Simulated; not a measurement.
SnS2, response to strain

Take SnS$_{2}$ in the CdI2 type structure (space group P-3m1, No. 164; a = 3.6694 Å, c = 5.8062 Å; layered, stacked along the Cartesian z axis) as the base. Axes: x lies along a and z along c of the hexagonal cell.

Strains are applied to the cell and any free atomic positions relax; under biaxial strain the out-of-plane vector relaxes too; under stress the whole cell relaxes.

The values are results of PBE-D3(BJ) (PAW, spin-orbit coupling left out), not measurements.

| variant | gap character | volume per atom | band gap | smallest direct gap |
|---|---|---|---|---|
| base | indirect, K–Γ (87 % along) → k = (0, 0.400, 1/3) in the run's primitive reciprocal basis | 22.57 Å³ | 1.27 eV | 1.70 eV |
| biaxial strain −2.63 %, plane normal [001], relaxed out of plane | indirect, k = (0, 0.100, 0.167) in the run's primitive reciprocal basis → L–M (33 % along) | 21.86 Å³ | 1.38 eV | 1.90 eV |
| biaxial strain +1.78 %, plane normal [001], relaxed out of plane | indirect, Γ → k = (0, 0.400, -1/3) in the run's primitive reciprocal basis | 22.97 Å³ | 1.05 eV | 1.24 eV |
| uniaxial stress, 0.5 GPa compression along x | indirect, Γ–C (13 % along) → k = (-1/2, 0, 1/3) in the run's primitive reciprocal basis | 22.52 Å³ | 1.28 eV | 1.74 eV |

Stability under load was not tested beyond the relaxation. Labels are those of the standard path for the cell's own space group.
